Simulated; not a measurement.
**Response to strain in PtS**

The reference is PtS (space group P4_2/mmc, No. 131; a = 3.475 Å, c = 6.067 Å). Axes: x, y, z lie along a, b, c of the conventional cell.

Strains are applied to the cell and any free atomic positions relax.

All numbers come from an electronic-structure code, PBEsol, PAW, cutoff 420 eV, scalar-relativistic without spin-orbit coupling.

Notes on the quantities. energy relative to the base: free energy F.

```tsv
variant	volume per atom	electron mass	energy relative to the base	width of the top valence band	band gap
base	18.32 Å³	0.82 mₑ along c, 1.4 mₑ across (at M)	0 meV/atom	1.62 eV	0.52 eV
uniaxial strain ε_zz = +0.60 %	18.43 Å³	0.78 mₑ along z, 1.4 mₑ across (at M)	+0.7 meV/atom	1.64 eV	0.47 eV
uniaxial strain ε_zz = +1.20 %	18.54 Å³	0.75 mₑ along z, 1.4 mₑ across (at M)	+2.6 meV/atom	1.63 eV	0.42 eV
uniaxial strain ε_zz = +1.80 %	18.65 Å³	0.72 mₑ along z, 1.4 mₑ across (at M)	+5.9 meV/atom	1.66 eV	0.36 eV
uniaxial strain ε_zz = +2.40 %	18.76 Å³	0.70 mₑ along z, 1.4 mₑ across (at M)	+10 meV/atom	1.72 eV	0.31 eV
uniaxial strain ε_zz = +3.00 %	18.87 Å³	0.67 mₑ along z, 1.4 mₑ across (at M)	+16 meV/atom	1.78 eV	0.26 eV
```

Spin-orbit coupling, missing from the scalar runs, can matter with Pt. Effective masses come from finite differences of ±0.01 Å⁻¹. Stability against distortions was not tested. A zero or small gap of PtS under uniaxial strain ε_zz = +3.00 % can be the functional's error rather than a property of the material.
